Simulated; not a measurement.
H on the 1x1 (0001) surface of hcp Ru, one in a 3x3 cell, started at the site 'bridge Ru-Ru (span 2.7 Å)'

The numbers are results of PBE (plane waves to 420 eV, PAW), not measurements.

Set-up: 37 atoms, 6.3 Å thick at the start under the adsorbate (thin: gaps and levels are the slab's own); mesh 4x4x1; 0.1 eV smearing; dipole correction on; 18 atoms held, the rest relaxed; symmetry of the start imposed; no spin, no spin-orbit, no U, no dispersion correction. At the end it is bonded to 3 Ru. In PBE it is, or lies within 0.03 eV of, the lowest of the starts that converged.

- adsorption energy against ½ H2(g) = -0.63 eV
- work function of the top face = 5.02 eV
- change of the work function = 0.022 eV
- change of the step from the bottom to the top vacuum level, against the clean slab = 0.018 eV
- energy released by relaxation = 0.16 eV
- height of the binding atom over the mean of the host atoms within 0.3 Å of the top one = 1.066 Å
- nearest host atoms of the binding atom = Ru at 1.90 Å, Ru at 1.90 Å, Ru at 1.90 Å
- largest move of a host atom = 0.02 Å
- note = in the relaxation the adsorbate left its starting site by 0.8 Å

A negative adsorption energy means that the adsorbate is more stable on the surface than in its reference.
